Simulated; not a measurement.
# PBE against PBEsol: TiAl, Li interstitial

Start from a 24-atom supercell of TiAl (space group P4/mmm, No. 123; a = 2.8243 Å, c = 4.0708 Å) at its relaxed geometry.

(Cell as relaxed with PBE.)

Levels (PAW): PBE (420 eV, no SOC); PBEsol (420 eV, scalar-relativistic without spin-orbit coupling).

Each level relaxes its own structure.

One thing is altered: a neutral Li interstitial (started 1.74 Å from the nearest host atom in the PBE cell, 1.72 Å in the PBEsol cell), atoms relaxed at fixed cell, starting from a slightly rattled geometry.

```json
[
 {"quantity": "final site of the added atom", "PBE": "4 Al at 2.17–2.24 Å and 2 Ti at 2.32 Å (octahedral)", "PBEsol": "4 Al at 2.16–2.20 Å and 2 Ti at 2.29 Å (octahedral)"},
 {"quantity": "pressure", "PBE": "4.0 GPa", "PBEsol": "4.2 GPa"},
 {"quantity": "largest displacement of a host atom from its site in the perfect cell", "PBE": "0.29 Å", "PBEsol": "0.27 Å"}
]
```

Both put the added atom on the same kind of octahedral site, with slightly shorter distances in PBEsol; PBE's pressure lies 0.2 GPa below PBEsol's. Neither level is exact; PBEsol is the comparison here, not a measurement.

The cell is small, so the values are those of an ordered compound at a high defect concentration; dilute-limit values will differ. All final runs are without spin polarisation.
